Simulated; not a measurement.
Given:

```
Ag
1.0
    2.76677     0.00000     0.00000
   -1.38339     2.39609     0.00000
    0.00000     0.00000     4.56339
Ag
2
Cartesian
  0.00000   1.59740   1.14085
  1.38339   0.79870   3.42254
```

Level of theory: PBEsol, DFPT electron-phonon coupling, linearised Boltzmann equation (plane waves, PAW, scalar-relativistic). Condition of this run: hydrostatic pressure 15 GPa (the target of the relaxation). How the cell was made: relaxed with this functional, without spin-orbit coupling, then loaded as said.

Problem. Predict the intrinsic resistivity at 300 K.

Solution. 1.56 (x), 1.56 (y), 1.42 (z) μΩ·cm.

A metal at this level (no band gap). Only scattering by harmonic phonons is included (no impurities, grain boundaries, electron-electron scattering or thermal expansion). Spin-orbit coupling is left out. The run warned that the eigensolver left some states short of its tolerance. Halving the electron mesh (36x36x20) moves the resistivity by up to 3 % at 300 K. Smearing 0.20 eV; phonons on a 6x6x3 q mesh, which this run doesn't test.

Ag under load (space group P6_3/mmc) is not the form stable at room temperature and pressure; it is a metastable, high-pressure, high- or low-temperature or hypothetical form.
